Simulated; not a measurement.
The parent structure is ZnSe in the zinc blende structure (space group F-43m, No. 216).

```yaml
crystal:
  lattice:
    - [0.00000, 2.81676, 2.81676]
    - [2.81676, 0.00000, 2.81676]
    - [2.81676, 2.81676, 0.00000]
  atoms:
    - { symbol: Se, position: [0.75000, 0.75000, 0.75000] }
    - { symbol: Zn, position: [0.00000, 0.00000, 0.00000] }
```

The other end (x = 1) is CdSe in the zinc blende structure (space group F-43m, No. 216): 28.12 Å³/atom, gap 0.48 eV.

Calculations: PBEsol, without spin-orbit coupling.

For the base:

- Band gap: 1.24 eV
- Shortest interatomic distance: 2.439 Å
- Gap character: direct at Γ

Now apply this change: a fraction x = 0.25 of the Zn sites is given to Cd, ordered in a cell of 8 atoms (starting symmetry Amm2) and fully relaxed.

Tabulated Pauling electronegativity and covalent radius: Zn 1.65, 1.22 Å; Cd 1.69, 1.44 Å.

Starting cell:

```xyz
8
Lattice="0.0000 -2.8761 -2.8761 -5.7522 2.8761 -2.8761 5.7522 2.8761 -2.8761" Properties=species:S:1:pos:R:3 pbc="T T T"
Se    -1.4381     1.4381    -4.3142
Se     1.4381     4.3142    -4.3142
Se     1.4381     1.4381    -1.4381
Se     4.3142     1.4381    -4.3142
Zn     0.0000     0.0000     0.0000
Zn     2.8761     0.0000    -2.8761
Zn     2.8761     2.8761    -5.7522
Cd     0.0000     2.8761    -2.8761
```

What does the calculation give for the band gap after the change?

The band gap drops by 0.37 eV, from 1.24 eV to 0.87 eV.

What happens to the shortest interatomic distance?

The shortest interatomic distance falls by 0.013 Å to 2.426 Å.

Predict the new deviation of the volume from the linear.

The deviation of the volume from the linear (Vegard-type) interpolation comes out as -0.3 %.

What happens to the gap character?

The gap character (in this cell's own zone, which can be folded) stays direct at Γ.

These are small ordered cells, not random alloys; other orderings at the same x differ. No phonon test of stability was made. Labels are those of the standard path for the cell's own space group.
